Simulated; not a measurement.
# ZnSiP2: pressure series

Take ZnSiP2 in the chalcopyrite structure (space group I-42d, No. 122) as the base.

```
CELL_PARAMETERS angstrom
     -2.70935     2.70935     5.26972
      2.70935    -2.70935     5.26972
      2.70935     2.70935    -5.26972
ATOMIC_POSITIONS crystal
  Zn 0.75000 0.25000 0.50000
  Zn 0.00000 0.00000 0.00000
  Si 0.25000 0.75000 0.50000
  Si 0.50000 0.50000 0.00000
  P  0.14230 0.12500 0.51730
  P  0.60770 0.62500 0.48270
  P  0.37500 0.85770 0.98270
  P  0.87500 0.39230 0.01730
```

Cell and atoms are relaxed at each pressure.

Levels (PAW): PBE (420 eV, without spin-orbit coupling); r2SCAN (500 eV, no spin-orbit coupling).

The base cell above is that of PBE; each level relaxes its own structures.

| case | band gap, PBE | band gap, r2SCAN |
|---|---|---|
| pressure −2 GPa | 1.41 eV | 1.60 eV |
| pressure −1 GPa | 1.38 eV | 1.58 eV |
| pressure 1.8 GPa | 1.31 eV | 1.51 eV |
| pressure 4.2 GPa | 1.25 eV | … |
| pressure 9 GPa | 1.14 eV | … |
| pressure 18 GPa | 0.97 eV | … |
| pressure 30 GPa | 0.76 eV | 1.00 eV |
| pressure 45 GPa | 0.52 eV | … |
| pressure 60 GPa | 0.28 eV | 0.57 eV |

Question: Complete the table.

Answer: 
- pressure 4.2 GPa, band gap, r2SCAN: 1.46 eV
- pressure 9 GPa, band gap, r2SCAN: 1.36 eV
- pressure 18 GPa, band gap, r2SCAN: 1.19 eV
- pressure 45 GPa, band gap, r2SCAN: 0.78 eV

PBE lies below r2SCAN in every row, by 0.19 eV to 0.29 eV. They put the cases in the same order.

Load acts through the strain it causes; cell and atoms are relaxed under it. No phonon test of stability was made. Competing high-pressure phases were not computed. A zero or small gap of ZnSiP2 under pressure 60 GPa can be the functional's error rather than a property of the material.
